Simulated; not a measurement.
AlN: response to strain

Consider AlN in the zinc blende structure (space group F-43m, No. 216).

```
CELL_PARAMETERS angstrom
      0.00000     2.20159     2.20159
      2.20159     0.00000     2.20159
      2.20159     2.20159     0.00000
ATOMIC_POSITIONS crystal
  Al 0.00000 0.00000 0.00000
  N  0.25000 0.25000 0.25000
```

Cartesian axes are those of the cell as printed.

Strains are applied to the cell and any free atomic positions relax; under biaxial strain the out-of-plane vector relaxes too.

Level of theory: PBE, no spin-orbit coupling.

```json
[
 {"biaxial strain, plane normal [001], relaxed out of plane (%)": "0", "out-of-plane strain (%)": "0.00"},
 {"biaxial strain, plane normal [001], relaxed out of plane (%)": "0.5", "out-of-plane strain (%)": "-0.53"},
 {"biaxial strain, plane normal [001], relaxed out of plane (%)": "1", "out-of-plane strain (%)": "-1.08"},
 {"biaxial strain, plane normal [001], relaxed out of plane (%)": "1.5", "out-of-plane strain (%)": "-1.64"},
 {"biaxial strain, plane normal [001], relaxed out of plane (%)": "2", "out-of-plane strain (%)": "-2.22"},
 {"biaxial strain, plane normal [001], relaxed out of plane (%)": "2.5", "out-of-plane strain (%)": "?"},
 {"biaxial strain, plane normal [001], relaxed out of plane (%)": "3", "out-of-plane strain (%)": "-3.42"}
]
```

Question: Fit ε⊥ = −νε + γε² (strains in %) to the rows shown and predict the withheld row.

Answer: Least squares on the printed values gives ν = 1.05 (the biaxial Poisson response) and γ = -0.031 (largest residual 0.00 %); this predicts -2.81 %, and the run gives -2.81 %, in agreement.

No phonon test of stability was made. This is not the structure that AlN has at room temperature and ambient pressure.
